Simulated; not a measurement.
**Worked example: self-consistent single point of RbAlF4 (P4/mbm, 12 atoms in the cell) in the unnamed code**

Method: LDA (PW92), default PAW files made with PBE (plane waves; the unnamed code).

The input file:

Unnamed-code input:
```yaml
# RbAlF4
crystal:
  lattice:
    - [5.13750000, 0.00000000, 0.00000000]
    - [0.00000000, 5.13750000, 0.00000000]
    - [0.00000000, 0.00000000, 6.29120000]
  atoms:
    - { symbol: Rb, position: [0.00000000, 0.50000000, 0.50000000] }
    - { symbol: Rb, position: [0.50000000, 0.00000000, 0.50000000] }
    - { symbol: Al, position: [0.00000000, 0.00000000, 0.00000000] }
    - { symbol: Al, position: [0.50000000, 0.50000000, 0.00000000] }
    - { symbol: F, position: [0.28010000, 0.21990000, 0.00000000] }
    - { symbol: F, position: [0.78010000, 0.28010000, 0.00000000] }
    - { symbol: F, position: [0.71990000, 0.78010000, 0.00000000] }
    - { symbol: F, position: [0.21990000, 0.71990000, 0.00000000] }
    - { symbol: F, position: [0.00000000, 0.00000000, 0.27710000] }
    - { symbol: F, position: [0.50000000, 0.50000000, 0.72290000] }
    - { symbol: F, position: [0.00000000, 0.00000000, 0.72290000] }
    - { symbol: F, position: [0.50000000, 0.50000000, 0.27710000] }
basis:
  ecutwfc: 420.0
kpoints:
  mp_grid: { grid: [7, 7, 5] }
hamiltonian:
  xc: lda
  pseudopotentials: { kind: paw }
scf:
  occupations: { method: methfessel_paxton, width: 0.1 }
output:
  forces: true
  eigenvalues: true
  stress: true
```

Log, with long lists cut:

```
WARN dft: RAYON_NUM_THREADS=1 ignored (pool sized by the plan → 1); use --threads N
Pseudopotentials: kind: paw
Pseudopotential: Rb, paw, valence charge 9
Pseudopotential: Al, paw, valence charge 3
Pseudopotential: F, paw, valence charge 7
Crystal: 12 atoms, lattice volume = 166.049 Å³
Basis set: ecut = 420 eV, 3237 PW (Γ)
Bands: 52, of which v1, the nominal top of the filled ones, is band 40 counted from 1 (39 counted from 0)
Symmetry: 16 space group operations
Space group: P4/mbm (ITA 127), of the structure as read, at distance tolerance 5.5e-5 Å
k-points: 30 of 245
PAW frozen core: Rb, regenerated for the run's functional, and the local potential with it
PAW frozen core: Al, regenerated for the run's functional, and the local potential with it
PAW frozen core: F, regenerated for the run's functional, and the local potential with it
Initial density: superposition of atomic densities (neutral atoms: chi_scale 0, normalization atom), corrected by the library's trained network
Initial wavefunctions: pseudopotential atomic-orbital guess
Eigensolver: davidson
Functional: x = slater, c = lda
SCF iter   1: F=—  HF=-13736.210268 eV  |F-HF|=—  |Δ(HF+E_count)|=         —  Δρ=1.79e-2  dr2=3.72e-1  ethr=1.77e-3  ⟨swp⟩=8.4  Hψ=7554  notcnv=0  defer=14
all-band conjugate gradients solve this SCF's bands
preconditioner: auto → Resta (q_TF=auto, 2.416 Å⁻¹)
SCF iter   2: F=—  HF=-13736.095669 eV  |F-HF|=—  |Δ(HF+E_count)|=   1.15e-1  S|Δr|=    0.00e0  Δρ=4.27e-3  dr2=9.39e-3  ethr=4.66e-4  ⟨swp⟩=2.0  Hψ=3007  notcnv=0  defer=132
SCF iter   3: F=—  HF=-13736.093410 eV  |F-HF|=—  |Δ(HF+E_count)|=   2.26e-3  S|Δr|=    0.00e0  Δρ=1.87e-3  dr2=3.26e-3  ethr=1.17e-5  ⟨swp⟩=2.0  Hψ=2396  notcnv=0  defer=132
SCF iter   4: F=—  HF=-13736.092972 eV  |F-HF|=—  |Δ(HF+E_count)|=   4.38e-4  S|Δr|=    0.00e0  Δρ=1.15e-3  dr2=1.20e-3  ethr=4.07e-6  ⟨swp⟩=2.2  Hψ=1928  notcnv=0  defer=132
SCF iter   5: F=—  HF=-13736.092650 eV  |F-HF|=—  |Δ(HF+E_count)|=   3.22e-4  S|Δr|=    0.00e0  Δρ=2.45e-4  dr2=6.40e-5  ethr=1.50e-6  ⟨swp⟩=2.1  Hψ=2231  notcnv=0  defer=132
SCF iter   6: F=—  HF=-13736.092647 eV  |F-HF|=—  |Δ(HF+E_count)|=   2.61e-6  S|Δr|=    0.00e0  Δρ=2.46e-5  dr2=1.30e-6  ethr=8.00e-8  ⟨swp⟩=2.4  Hψ=2175  notcnv=0  defer=132
SCF iter   7: F=-13736.092647 eV  HF=-13736.092647 eV  |F-HF|=1.06e-8  |Δ(HF+E_count)|=   1.14e-7  S|Δr|=    0.00e0  Δρ=2.89e-6  dr2=2.62e-8  ethr=1.25e-10  ⟨swp⟩=9.5  Hψ=8186  notcnv=0
SCF 1 converged in 7 iterations: F = -13736.092647 eV  dr2 = 2.62e-8
SCF converged after 7 iterations
Stability not checked (fill_not_monotonic)
Free energy (F): -13736.092647 eV
Harris-Foulkes:  -13736.092647 eV  (|F-HF|=1.06e-8)
Internal energy: -13736.092647 eV  (E = F + TS)
E sigma→0 (E₀):  -13736.092647 eV
Fermi energy:    5.127226 eV
Step filling:    the computed levels leave a gap of 6.8967 eV = 69.0 smearing widths
--- Per-component energies (eV) ---
  E_band       = -448.109943
  E_kinetic    = 2091.643882
  E_local      = -6055.561912  (includes V_loc(G=0)·N_el)
  E_nonlocal   = 980.378492
  E_hartree    = 2153.975569
  E_xc         = -965.414398
  E_vxc        = -1145.230346  (∫ρ·V_xc dr)
  E_paw        = -7436.741224  (= ΣΔE_a)
  E_vpaw       = -627.313761  (= ΣTr[D̂ρ^β])
  E_aug_tail   = 0.016378  (compensation charges beyond the density's cutoff)
  E_ewald      = -4505.949398
  E_core_change = 1.559965  (= ΣΔE_core)
  E_smearing   = -0.000000  (= −TS)
  E_closure    = 0.000000  (closes the sum)
  Σ components = -13736.092647   (vs F -13736.092647, Δ=0.00e0)
--- Forces (eV/Å), atoms counted from 1 ---
  atom   1  Rb    -0.00000000     0.00000000     0.00000000
  atom   2  Rb    -0.00000000    -0.00000000     0.00000000
  atom   3  Al     0.00000000    -0.00000000     0.00000000
  atom   4  Al     0.00000000    -0.00000000     0.00000000
  atom   5  F      0.01128781    -0.01128781     0.00000000
  atom   6  F      0.01128781     0.01128781     0.00000000
  atom   7  F     -0.01128781     0.01128781     0.00000000
  atom   8  F     -0.01128781    -0.01128781     0.00000000
  atom   9  F      0.00000000    -0.00000000     0.36330864
  atom  10  F     -0.00000000     0.00000000    -0.36330864
  atom  11  F      0.00000000    -0.00000000    -0.36330864
  atom  12  F     -0.00000000     0.00000000     0.36330864
  max |Σ_I F_I| component: 5.55e-17 eV/Å
--- Stress (GPa, compression-positive) ---
       -3.086688       0.000000       0.000000
        0.000000      -3.086688       0.000000
        0.000000       0.000000      -1.304700
  P = ⅓ Tr σ = -2.4927 GPa (-24.927 kbar)
  The stress holds the Pulay correction. Without it, at fixed plane waves, as pw.x and ABINIT print it: P = -3.3086 GPa
--- Band table (eV; the first three rows and the last of 30) ---
  k-point 0: bands = ["-20.9077", "-20.6967", "-19.5622", "-18.7546", "-18.7546", "-18.3475", "-17.9079", "-17.7698", "-17.7009", "-17.6157", "-5.4265", "-5.4265", "-4.9421", "-4.7542", "-4.6156", "-4.6156", "-4.6090", "-2.8911", "-2.8911", [...]
  k-point 1: bands = ["-20.9044", "-20.6966", "-19.5685", "-18.7545", "-18.7545", "-18.3475", "-17.8888", "-17.7802", "-17.7211", "-17.6020", "-5.4336", "-5.4336", "-4.9369", "-4.7617", "-4.6115", "-4.6115", "-4.5808", "-2.9024", "-2.9024", [...]
  k-point 2: bands = ["-20.8991", "-20.6965", "-19.5787", "-18.7545", "-18.7545", "-18.3476", "-17.8384", "-17.7941", "-17.7734", "-17.5829", "-5.4450", "-5.4450", "-4.9282", "-4.7737", "-4.6046", "-4.6046", "-4.5335", "-2.9208", "-2.9208", [...]
  k-point 29: bands = ["-20.7830", "-20.7728", "-19.0933", "-19.0131", "-18.7972", "-18.7349", "-17.8346", "-17.8341", "-17.6344", "-17.6256", "-5.4325", "-5.3964", "-4.9700", "-4.9613", "-4.5001", "-4.4500", "-3.3217", "-3.1341", "-2.5481", [...]
```

The run converged in 7 iterations.

The starting cell comes from a database of published, mostly measured structures (it also holds non-ambient and calculated ones), without a prior relaxation at this level. The unnamed code's pressure includes its estimate of the finite-basis (Pulay) stress. Without the estimate this run gives -3.31 GPa.
